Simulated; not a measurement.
Functionals compared on a constructed model of the (111) surface of silicon, 3x3 dimer-adatom-stacking-fault structure (bottom of the slab: one H an atom), in the program (plane waves, PAW). The structure was relaxed with PBE; the other rows are single points on it. Cutoff 420 eV (500 eV for r2SCAN).

Set-up: 61 atoms, 9.9 Å thick at the start with caps and adatoms (thin: gaps and levels are the slab's own); mesh 3x3x1; 0.025 eV smearing; dipole correction on; 18 atoms held, the rest relaxed; held to the start's symmetry, so lower structures may exist; no spin (no spin-polarised run to compare, though such a face may carry moments), no spin-orbit, no U. The slab shows no gap on its mesh. It is one candidate, not shown to be the stable structure of the face. These notes are the PBE run's.

| functional | work function of the top face (eV) |
|---|---|
| PBE | 4.28 |
| r2SCAN | [?] |

**Question.** Some entries are withheld; supply them.

**Answer.** 
- r2SCAN, work function of the top face (eV): 4.33

The program is a first-principles code.
